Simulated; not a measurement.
A user runs the unnamed code on SiC (P6_3mc, 16 atoms in the cell) and asks whether the run is sound. The aim is a self-consistent single point with DFT, PBE, plane waves, PAW files.

Cell that was meant: a = 3.0058 Å, b = 3.0058 Å, c = 19.6587 Å, α = 90.00°, β = 90.00°, γ = 120.00°.

Part of the input:

Unnamed-code input:
```yaml
    - { symbol: C, position: [0.000000, 0.000000, 0.093850] }
    - { symbol: C, position: [0.333333, 0.666667, 0.968930] }
    - { symbol: C, position: [0.666667, 0.333333, 0.468930] }
basis:
  ecutwfc: 145.0
kpoints:
  mp_grid: { grid: [9, 9, 2] }
hamiltonian:
```

Output, abridged:

```
   [... lines left out ...]
Symmetry: 12 space group operations
Space group: P63mc (ITA 186), of the structure as read, at distance tolerance 5.4e-5 Å
k-points: 24 of 162
Initial density: superposition of atomic densities (chi_scale 0.1, normalization cell, long waves kept (reshape's long-wave potential 0.00 eV rms))
Initial wavefunctions: pseudopotential atomic-orbital guess
Eigensolver: davidson
Functional: x = pbe(κ = 0.804, μ = 0.2195149727645171), c = pbe(β = 0.06672455060314922)
SCF iter   1: F=—  HF=-7060.976338 eV  |F-HF|=—  |Δ(HF+E_count)|=         —  Δρ=1.22e-1  dr2=1.77e1  ethr=3.10e-3  ⟨swp⟩=4.5  Hψ=4373  notcnv=0  defer=315
all-band conjugate gradients solve this SCF's bands
preconditioner: auto → none
SCF iter   2: F=—  HF=-7056.865022 eV  |F-HF|=—  |Δ(HF+E_count)|=    4.11e0  Δρ=5.07e-2  dr2=1.64e0  ethr=3.10e-3  ⟨swp⟩=2.7  Hψ=2260  notcnv=0  defer=306
   [... lines left out ...]
SCF iter   9: F=—  HF=-7056.506740 eV  |F-HF|=—  |Δ(HF+E_count)|=   1.05e-6  Δρ=6.06e-5  dr2=3.47e-6  ethr=1.32e-8  ⟨swp⟩=1.5  Hψ=1020  notcnv=0  defer=319
SCF iter  10: F=—  HF=-7056.506740 eV  |F-HF|=—  |Δ(HF+E_count)|=   9.71e-8  Δρ=2.01e-5  dr2=1.49e-6  ethr=5.41e-9  ⟨swp⟩=2.0  Hψ=1515  notcnv=0  defer=319
SCF iter  11: F=-7056.506740 eV  HF=-7056.506740 eV  |F-HF|=7.25e-9  |Δ(HF+E_count)|=   4.01e-7  Δρ=2.68e-6  dr2=1.20e-8  ethr=1.56e-10  ⟨swp⟩=14.9  Hψ=8355  notcnv=0
SCF 1 converged in 11 iterations: F = -7056.506740 eV  dr2 = 1.20e-8
Free energy (F): -7056.506740 eV
Internal energy: -7056.506740 eV  (E = F + TS)
E sigma→0 (E₀):  -7056.506740 eV
Fermi energy:    11.545858 eV
--- Forces (eV/Å), atoms counted from 1 ---
  atom   1  Si    -0.00000000    -0.00000000    -0.01371229
  atom   2  Si     0.00000000     0.00000000    -0.01371229
  atom   3  Si     0.00000000     0.00000000    -0.00530565
  atom   4  Si     0.00000000    -0.00000000    -0.00530565
  atom   5  Si     0.00000000    -0.00000000    -0.00542085
  atom   6  Si    -0.00000000     0.00000000    -0.00542085
  atom   7  Si     0.00000000     0.00000000     0.00078234
  atom   8  Si    -0.00000000    -0.00000000     0.00078234
   [... lines left out ...]
  atom  16  C     -0.00000000    -0.00000000    -0.00265994
--- Stress (GPa, compression-positive) ---
       33.027828       0.000000      -0.000000
        0.000000      33.027828       0.000000
        0.000000       0.000000      32.885165
  P = ⅓ Tr σ = 32.9803 GPa (329.803 kbar)
  The stress holds the Pulay correction. Without it, at fixed plane waves, as pw.x and ABINIT print it: P = -35.1059 GPa
```

Q: Is this run sound? If not, what is wrong?

A: The run is not sound. The fault is a basis or grid far too coarse for these potentials. Far below the cutoff that the potentials were made for, the basis cannot represent the orbitals near the nuclei, and energies, forces and above all the stress go wrong. To fix it, restore the cutoff that the potentials need and check convergence. The run converged in 11 iterations without an error; against the sound input the free energy rises by 2.49 eV/atom, the pressure goes from 22.31 to 32.98 GPa, the largest force goes from 0.034 to 0.027 eV/Å and the gap on the mesh goes from 1.855 to 0.928 eV. At a fixed set of plane waves, without the program's Pulay estimate, the pressure is -35.11 GPa against 22.16 GPa.

The sound input it was made from differs as follows (other fixes are possible):
```diff
-basis:
-  ecutwfc: 145.0
```

With that input, the run converged in 10 iterations: free energy E − TS (on the zero of these files) -7096.3923 eV; top of the valence band (on the code's own zero) 10.47 eV; gap on the k-point mesh 1.86 eV; pressure 22.31 GPa; largest force (vector length) 0.034 eV/Å (DFT, PBE, plane waves, PAW files).

On the sound input: the starting cell comes from a database of computed structures (which also holds hypothetical and non-ambient phases and stackings), without a prior relaxation at this level. Its lattice was rescaled by a random factor within 2.5 % of one. With a pressure of about 22 GPa the cell is away from its equilibrium volume at this level. The unnamed code's pressure includes its estimate of the finite-basis (Pulay) stress.
